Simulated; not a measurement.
Worked example: self-consistent single point of OsO₂ (P4_2/mnm, 6 atoms in the cell) in the unnamed code.

Method: BLYP, default PAW files made with PBE (plane waves; the unnamed code).

```
OsO2
1.0
    4.33659     0.00000     0.00000
    0.00000     4.33659     0.00000
    0.00000     0.00000     2.79278
Os O
2 4
Direct
  0.00000   0.00000   0.00000
  0.50000   0.50000   0.50000
  0.30496   0.30496   0.00000
  0.80496   0.19504   0.50000
  0.19504   0.80496   0.50000
  0.69504   0.69504   0.00000
```

Reference input (self-consistent single point, DFT, PBEsol, plane waves, default PAW files made with PBE): basis.ecutwfc = 420 eV; kpoints.mp_grid.grid = 8 8 12; hamiltonian.xc = pbesol; hamiltonian.pseudopotentials = {kind: paw} (the program's default PAW files); scf.occupations.method = cold; scf.occupations.width = 0.05 eV. This run's input differs from it in these lines:

Unnamed-code input:
```diff
@@ -18,3 +18,3 @@
 hamiltonian:
-  xc: pbesol
+  xc: blyp
   pseudopotentials: { kind: paw }
```

Output (repeated stretches shortened):

```
SCF iter   1: F=—  HF=-25087.250576 eV  |F-HF|=—  |Δ(HF+E_count)|=         —  Δρ=2.66e-2  dr2=2.06e-1  ethr=1.77e-3  ⟨swp⟩=6.0  Hψ=13772  notcnv=0  defer=2
all-band conjugate gradients solve this SCF's bands
preconditioner: auto → Kerker (q_TF=auto, 2.758 Å⁻¹)
SCF iter   2: F=—  HF=-25087.194791 eV  |F-HF|=—  |Δ(HF+E_count)|=   5.58e-2  S|Δr|=    0.00e0  Δρ=1.06e-2  dr2=3.22e-2  ethr=3.68e-4  ⟨swp⟩=2.8  Hψ=6639  notcnv=0  defer=146
   [... lines left out ...]
SCF iter   5: F=—  HF=-25087.186022 eV  |F-HF|=—  |Δ(HF+E_count)|=   3.10e-5  S|Δr|=    0.00e0  Δρ=1.01e-4  dr2=4.02e-6  ethr=9.90e-8  ⟨swp⟩=2.3  Hψ=5576  notcnv=0  defer=146
SCF iter   6: F=—  HF=-25087.186023 eV  |F-HF|=—  |Δ(HF+E_count)|=   6.48e-7  S|Δr|=    0.00e0  Δρ=2.07e-5  dr2=3.08e-7  ethr=7.19e-9  ⟨swp⟩=2.4  Hψ=5206  notcnv=0  defer=146
SCF iter   7: F=-25087.186023 eV  HF=-25087.186023 eV  |F-HF|=9.13e-10  |Δ(HF+E_count)|=   2.40e-9  S|Δr|=    0.00e0  Δρ=6.06e-6  dr2=1.58e-8  ethr=1.79e-10  ⟨swp⟩=8.7  Hψ=13516  notcnv=0
SCF 1 converged in 7 iterations: F = -25087.186023 eV  dr2 = 1.58e-8
Stability not checked (fill_not_monotonic)
Free energy (F): -25087.186023 eV
Internal energy: -25087.185408 eV  (E = F + TS)
E sigma→0 (E₀):  -25087.185818 eV
Entropy (-TS):   -0.000615 eV (-0.102 meV/atom)
Fermi energy:    20.070077 eV
--- Forces (eV/Å), atoms counted from 1 ---
  atom   1  Os     0.00000000     0.00000000     0.00000000
  atom   2  Os    -0.00000000     0.00000000    -0.00000000
  atom   3  O     -2.49993166    -2.49993166     0.00000000
  atom   4  O     -2.49993166     2.49993166    -0.00000000
  atom   5  O      2.49993166    -2.49993166     0.00000000
  atom   6  O      2.49993166     2.49993166    -0.00000000
--- Stress (GPa, compression-positive) ---
      107.532826       0.000000       0.000000
        0.000000     107.532826       0.000000
        0.000000       0.000000     174.313729
  P = ⅓ Tr σ = 129.7931 GPa (1297.931 kbar)
  The stress holds the Pulay correction. Without it, at fixed plane waves, as pw.x and ABINIT print it: P = 128.7830 GPa
```

The run converged in 7 iterations. Against the reference run the pressure goes from 102.10 to 129.8 GPa and the largest force goes from 3.289 to 3.535 eV/Å.

The starting cell was generated: these elements placed on a structure prototype, without a prior relaxation; it need not be a known phase or ordering of this composition. Its lattice was rescaled by a random factor within 2.5 % of one. Spin polarisation is off. With a pressure of about 130 GPa the cell is away from its equilibrium volume at this level. Forces in this geometry exceed 1 eV/Å. The unnamed code's pressure includes its estimate of the finite-basis (Pulay) stress. Without the estimate this run gives 128.78 GPa.
